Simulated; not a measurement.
Base system: a 16-atom supercell of TaAs (space group I4_1md, No. 109; a = 3.4631 Å, c = 11.7330 Å) at its relaxed geometry.

The values are results of PBE, spin-orbit coupling left out, not measurements.

Base values:

- Pressure = 0.0 GPa
- Mean distance from the defect site to its nearest host atoms = 2.63 Å

The change: a neutral Nb on a Ta site, atoms relaxed at fixed cell, starting from a slightly rattled geometry.

**Question.** Estimate the effect on the pressure, largest displacement of a host atom from its site in the perfect cell and mean distance from the defect site to its nearest host atoms.

**Answer.** The pressure goes from zero to 0.2 GPa; the largest displacement of a host atom from its site in the perfect cell comes out as 0.01 Å; the mean distance from the defect site to its nearest host atoms stays 2.63 Å.

In so small a cell the defect repeats every few ångströms: this is an ordered compound, not a dilute defect. The final runs are not spin-polarised. Gaps under 0.05 eV, about the width of the smearing, are given as zero. The defect cell is not spin-polarised.
